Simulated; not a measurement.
Structures of equal composition on the (111)A surface of zinc-blende GaAs (Ga plane on top): 2x2 Si adatom at H3; 2x2 Si adatom at T4. The slabs share one bottom face, and each structure is named by its start. These are constructed structures in small cells; real faces may alloy, dewet or reconstruct in larger ones, and not all known structures of the face are among them. Slabs of about 14 Å, Fermi-Dirac smearing of 0.025 eV. Bottom of the slabs: H caps. Relaxed from the named starts with such symmetry as they have, on meshes of like density; energies extrapolated to zero smearing; spin only where a row says so; no spin-orbit coupling, no U. Brackets mark spin-polarised runs, whose order is one that fits the cell. Where a second, spin-polarised start was run, the lower counts.

Computed with r2SCAN, at the PBE geometry (plane waves to 500 eV, PAW).

Problem. Order them by energy per 1x1 cell (lowest first) at the level r2SCAN, at the PBE geometry.

Solution. 2x2 Si adatom at T4 (0.000 eV [spin, 0.7 μB a cell], no gap on the mesh), 2x2 Si adatom at H3 (0.022 eV [spin, 0.8 μB a cell], no gap on the mesh)
